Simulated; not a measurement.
**SiH3 on the 1x1 (0001) surface of hcp Co, ferromagnetic, one in a 2x2 cell, started at the site 'hollow Co-Co-Co'**

Calculation: PBE (plane waves to 420 eV, PAW).

Set-up: 20 atoms, 6.0 Å thick at the start under the adsorbate (thin: gaps and levels are the slab's own); mesh 7x7x1; 0.1 eV smearing; dipole correction on; 8 atoms held, the rest relaxed; symmetry of the start imposed; spin-polarised, no spin-orbit, no U, no dispersion correction. At the end it is bonded to 3 Co. In PBE it is, or lies within 0.03 eV of, the lowest of the starts that converged.

| Item | Value |
|---|---|
| adsorption energy against SiH4(g) − ½ H2(g) | -0.81 eV |
| work function of the top face | 4.70 eV |
| change of the work function | -0.27 eV |
| change of the step from the bottom to the top vacuum level, against the clean slab | -0.26 eV |
| energy released by relaxation | 0.33 eV |
| height of the binding atom over the mean of the host atoms within 0.3 Å of the top one | 1.964 Å |
| magnetic moment of the cell | 26.37 μB |
| nearest host atoms of the binding atom | Co at 2.43 Å, Co at 2.43 Å, Co at 2.43 Å |
| largest move of a host atom | 0.03 Å |

A negative adsorption energy means that the adsorbate is more stable on the surface than in its reference.
